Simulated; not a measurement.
# F on the 1x1 (10-10) surface of wurtzite ZnO (cut with top plane O + Zn), one in a 2x1 cell, started at the site 'top O'

Host crystal: wurtzite ZnO, with a band gap (PBE, scalar-relativistic without spin-orbit coupling).

Method: r2SCAN, at the PBE geometry and the start's symmetry (plane waves to 500 eV, PAW).

Slab: 33 atoms, 9.4 Å thick at the start under the adsorbate (thin: gaps and levels are the slab's own); k 3x4x1, smearing 0.01 eV, dipole-corrected; single point; on the structure that PBE left under its start's symmetry; spin-polarised, ending with about 0.8 μB a cell, a value that depends on the mesh; orders that need a larger cell were not tried, no spin-orbit, no U, no dispersion correction. The slab shows no gap over 0.04 eV on its mesh. The program's check for a lower electronic state was not made. It is one chosen start, not shown to be the lowest state of the adsorbate.

The adsorption energy against ½ F2(g) at the same level is -1.48 eV. The change of the step from the bottom to the top vacuum level, against the clean slab is 1.96 eV and the height of the binding atom over the mean of the host atoms within 0.3 Å of the top one is 1.452 Å. The nearest host atoms of the binding atom is Zn at 1.82 Å, O at 2.82 Å, O at 3.00 Å and the note comes out as in the relaxation the adsorbate left its starting site by 2.0 Å.

A negative adsorption energy means that the adsorbate is more stable on the surface than in its reference.
